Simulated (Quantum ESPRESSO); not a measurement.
Worked example: self-consistent single point of LaSiNi4 (Cmmm, 6 atoms in the cell) in Quantum ESPRESSO

Computed with LDA (PZ), GBRV 1.5 ultrasoft (LDA) pseudopotentials (plane waves; Quantum ESPRESSO).

This input was run:

```fortran
&CONTROL
 calculation = 'scf',
 prefix = 'run',
 outdir = './tmp/',
 pseudo_dir = './',
 tprnfor = .true.,
 tstress = .true.,
/
&SYSTEM
 ibrav = 0,
 nat = 6,
 ntyp = 3,
 ecutwfc = 50,
 ecutrho = 400,
 occupations = 'smearing',
 smearing = 'fd',
 degauss = 0.0073499,
/
&ELECTRONS
 conv_thr = 1.0d-10,
/
ATOMIC_SPECIES
La   138.9055  la_lda_v1.uspp.F.UPF
Si    28.0850  si_lda_v1.uspp.F.UPF
Ni    58.6934  ni_lda_v1.4.uspp.F.UPF
ATOMIC_POSITIONS {crystal}
La    0.0000000000    0.0000000000    0.0000000000
Si    0.5000000000    0.5000000000    0.5000000000
Ni    0.3424500000    0.6575500000    0.0000000000
Ni    0.6575500000    0.3424500000    0.0000000000
Ni    0.5000000000    0.0000000000    0.5000000000
Ni    0.0000000000    0.5000000000    0.5000000000
K_POINTS {automatic}
6 6 7  0 0 0
CELL_PARAMETERS {angstrom}
   2.6068800000    -4.1170150000     0.0000000000
   2.6068800000     4.1170150000     0.0000000000
   0.0000000000     0.0000000000     3.9495300000
```

The program printed (abridged):

```
     Message from routine setup:
     using ibrav=0 with symmetry is DISCOURAGED, use correct ibrav instead
     G-vector sticks info
     --------------------
     sticks:   dense  smooth     PW     G-vecs:    dense   smooth      PW
     Sum        2447    1221    375                77269    27373    4617

     bravais-lattice index     =            0
     lattice parameter (alat)  =       9.2085  a.u.
     unit-cell volume          =     572.1047 (a.u.)^3
     number of atoms/cell      =            6
     number of atomic types    =            3
     number of electrons       =        87.00
     number of Kohn-Sham states=           53
     kinetic-energy cutoff     =      50.0000  Ry
     charge density cutoff     =     400.0000  Ry
     scf convergence threshold =      1.0E-10
     mixing beta               =       0.7000
     number of iterations used =            8  plain     mixing
     Exchange-correlation=  SLA  PZ   NOGX NOGC
                           (   1   1   0   0   0   0   0)

     crystal axes: (cart. coord. in units of alat)
               a(1) = (   0.534970  -0.844871   0.000000 )
               a(2) = (   0.534970   0.844871   0.000000 )
               a(3) = (   0.000000   0.000000   0.810501 )

     reciprocal axes: (cart. coord. in units 2 pi/alat)
               b(1) = (  0.934632 -0.591806  0.000000 )
               b(2) = (  0.934632  0.591806 -0.000000 )
               b(3) = ( -0.000000  0.000000  1.233805 )

     ./la_lda_v1.uspp.F.UPF
     Pseudo is Ultrasoft + core correction, Zval = 11.0
     Using radial grid of  995 points,  8 beta functions with:
     Q(r) pseudized with  8 coefficients,  rinner =    1.700   1.700   1.700
                                                       1.700   1.700   1.700
                                                       1.700

     ./si_lda_v1.uspp.F.UPF
     Pseudo is Ultrasoft + core correction, Zval =  4.0
     Using radial grid of  899 points,  6 beta functions with:
     Q(r) pseudized with  8 coefficients,  rinner =    0.900   0.900   0.900
                                                       0.900   0.900

     ./ni_lda_v1.4.uspp.F.UPF
     Pseudo is Ultrasoft + core correction, Zval = 18.0
     Using radial grid of  865 points,  6 beta functions with:
     Q(r) pseudized with 10 coefficients,  rinner =    0.980   0.980   0.980
                                                       0.980   0.980

     atomic species   valence    mass     pseudopotential
     La               11.00   138.90550     La( 1.00)
     Si                4.00    28.08500     Si( 1.00)
     Ni               18.00    58.69340     Ni( 1.00)

      8 Sym. Ops., with inversion, found

   Cartesian axes

     site n.     atom                  positions (alat units)
         1        La     tau(   1) = (   0.0000000   0.0000000   0.0000000  )
         2        Si     tau(   2) = (   0.5349696   0.0000000   0.4052505  )
         3        Ni     tau(   3) = (   0.5349696   0.2662189   0.0000000  )
         4        Ni     tau(   4) = (   0.5349696  -0.2662189   0.0000000  )
         5        Ni     tau(   5) = (   0.2674848  -0.4224356   0.4052505  )
         6        Ni     tau(   6) = (   0.2674848   0.4224356   0.4052505  )

     number of k points=    52  Fermi-Dirac smearing, width (Ry)=  0.0073
                       cart. coord. in units 2pi/alat
        k(    1) = (   0.0000000   0.0000000   0.0000000), wk =   0.0079365
        k(    2) = (   0.0000000   0.0000000   0.1762578), wk =   0.0158730
        k(    3) = (   0.0000000   0.0000000   0.3525157), wk =   0.0158730
   [... 49 lines left out ...]

     Dense  grid:    77269 G-vectors     FFT dimensions: (  60,  60,  48)

     Smooth grid:    27373 G-vectors     FFT dimensions: (  45,  45,  36)

     Initial potential from superposition of free atoms

     starting charge      78.9707, renormalised to      87.0000

     negative rho (up, down):  9.321E-02 0.000E+00

     Self-consistent Calculation

     iteration #  1     ecut=    50.00 Ry     beta= 0.70
     Davidson diagonalization with overlap
     ethr =  1.00E-02,  avg # of iterations =  6.8

     total energy              =   -1221.39105844 Ry
     estimated scf accuracy    <     346.39233697 Ry

     iteration #  2     ecut=    50.00 Ry     beta= 0.70
     Davidson diagonalization with overlap
     ethr =  1.00E-02,  avg # of iterations =  6.8

     total energy              =   -1523.50572329 Ry
     estimated scf accuracy    <     508.14170771 Ry

     iteration #  3     ecut=    50.00 Ry     beta= 0.70
     Davidson diagonalization with overlap
     ethr =  1.00E-02,  avg # of iterations =  3.2

     total energy              =   -1515.12768400 Ry
     estimated scf accuracy    <     143.27651135 Ry

   [... 24 blocks of this kind left out ...]

     iteration # 28     ecut=    50.00 Ry     beta= 0.70
     Davidson diagonalization with overlap
     ethr =  1.52E-12,  avg # of iterations =  3.5

     negative rho (up, down):  5.821E-02 0.000E+00

     total energy              =   -1484.88950988 Ry
     estimated scf accuracy    <          2.3E-10 Ry

     iteration # 29     ecut=    50.00 Ry     beta= 0.70
     Davidson diagonalization with overlap
     ethr =  2.67E-13,  avg # of iterations =  3.7

     negative rho (up, down):  5.821E-02 0.000E+00

     End of self-consistent calculation

          k = 0.0000 0.0000 0.0000 (  3443 PWs)   bands (ev):

   -86.7614 -86.7474 -86.7384 -86.7348 -47.7352 -47.7127 -47.7009 -47.6807
   -47.5721 -47.5530 -47.5445 -47.5296 -47.5167 -47.5038 -47.4984 -47.4838
   -16.2579  -0.1953  -0.1169   0.2004   5.3901  11.0830  11.1583  11.8418
    11.9782  12.1738  12.4338  12.4410  12.4642  13.0323  13.2711  13.3855
    13.3915  13.5375  14.2275  14.2315  14.3407  14.3714  14.6372  14.7601
    15.0894  15.2968  15.3308  15.3583  15.4405  16.1285  16.9808  17.7055
    18.7879  18.8371  18.8569  19.0399  19.0646

          k = 0.0000 0.0000 0.1763 (  3425 PWs)   bands (ev):

   -86.7603 -86.7474 -86.7384 -86.7358 -47.7347 -47.7306 -47.6797 -47.6787
   -47.5760 -47.5627 -47.5432 -47.5306 -47.5180 -47.4984 -47.4941 -47.4849
   -16.2500  -0.1797  -0.1075   0.0645   5.6018  10.8826  11.2565  11.8270
    12.0470  12.3103  12.3653  12.5464  12.6647  13.1162  13.2329  13.2665
    13.4280  13.7030  14.1612  14.2281  14.2570  14.3853  14.6073  14.6088
    14.6507  14.7625  15.3638  15.3725  15.5440  16.0754  17.3283  17.3944
    18.7902  18.7925  18.8017  18.9460  18.9671

   [... 50 blocks of this kind left out ...]

     the Fermi energy is    15.5470 ev

!    total energy              =   -1484.88950988 Ry
     estimated scf accuracy    <          1.4E-11 Ry
     smearing contrib. (-TS)   =      -0.00898060 Ry
     internal energy E=F+TS    =   -1484.88052928 Ry

     The total energy is F=E-TS. E is the sum of the following terms:
     one-electron contribution =   -1035.28309145 Ry
     hartree contribution      =     568.22568066 Ry
     xc contribution           =    -193.84241806 Ry
     ewald contribution        =    -823.98070043 Ry

     convergence has been achieved in  29 iterations

     negative rho (up, down):  5.821E-02 0.000E+00

     Forces acting on atoms (cartesian axes, Ry/au):

     atom    1 type  1   force =     0.00000000    0.00000000    0.00000000
     atom    2 type  2   force =     0.00000000    0.00000000    0.00000000
     atom    3 type  3   force =    -0.00000000    0.00048435    0.00000000
     atom    4 type  3   force =     0.00000000   -0.00048435    0.00000000
     atom    5 type  3   force =     0.00000000    0.00000000    0.00000000
     atom    6 type  3   force =     0.00000000    0.00000000    0.00000000

     Total force =     0.000685     Total SCF correction =     0.000006

     negative rho (up, down):  5.821E-02 0.000E+00
          total   stress  (Ry/bohr**3)                   (kbar)     P=      -70.40
  -0.00047907   0.00000000   0.00000000          -70.47        0.00        0.00
   0.00000000  -0.00046244   0.00000000            0.00      -68.03        0.00
   0.00000000   0.00000000  -0.00049411            0.00        0.00      -72.69

   JOB DONE.
```

The run converged in 29 iterations.

The starting cell comes from a database of computed structures (which also holds hypothetical and non-ambient phases and stackings), without a prior relaxation at this level. Spin polarisation is off. With a pressure of about -7 GPa the cell is away from its equilibrium volume at this level.

Cost on one core of a shared machine: roughly 9 min.
